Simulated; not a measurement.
Take CdSiP2 in the chalcopyrite structure (space group I-42d, No. 122) as the base.

```yaml
crystal:
  lattice:
    - [-2.86195, 2.86195, 5.29123]
    - [2.86195, -2.86195, 5.29123]
    - [2.86195, 2.86195, -5.29123]
  atoms:
    - { symbol: Cd, position: [0.75000, 0.25000, 0.50000] }
    - { symbol: Cd, position: [0.00000, 0.00000, 0.00000] }
    - { symbol: Si, position: [0.25000, 0.75000, 0.50000] }
    - { symbol: Si, position: [0.50000, 0.50000, 0.00000] }
    - { symbol: P, position: [0.17057, 0.12500, 0.54557] }
    - { symbol: P, position: [0.57943, 0.62500, 0.45443] }
    - { symbol: P, position: [0.37500, 0.82943, 0.95443] }
    - { symbol: P, position: [0.87500, 0.42057, 0.04557] }
```

Cartesian axes are those of the cell as printed.

The values are results of PBE, scalar-relativistic without spin-orbit coupling, not measurements.

For the base:

| Quantity | Value |
|---|---|
| Pressure | -0.01 GPa |
| Hole mass | 0.14 mₑ along c, 0.47 mₑ across (at Γ) |

One thing is altered: uniaxial strain ε_yy = −3.20 %, all other strain components held at zero, atoms relaxed at fixed cell.

Problem. What does the calculation give for the largest internal atomic displacement after the change?

Solution. The largest internal atomic displacement is 0.015 Å.

Problem. How does this affect the pressure?

Solution. The pressure (mean of the normal stresses, compression positive) grows by 2.624 GPa, from -0.01 GPa to 2.62 GPa.

Problem. Predict the new energy relative to the base.

Solution. The energy grows by 8.2 meV/atom.

Problem. What does the calculation give for the hole mass after the change?

Solution. The hole mass goes from 0.14 mₑ along c, 0.47 mₑ across (at Γ) to 0.15 mₑ along z, 0.46 mₑ across (at Γ).

The levels and masses belong to the bands next to the band gap. Masses are band curvatures over ±0.01 Å⁻¹ around the edge. Stability against distortions was not tested.
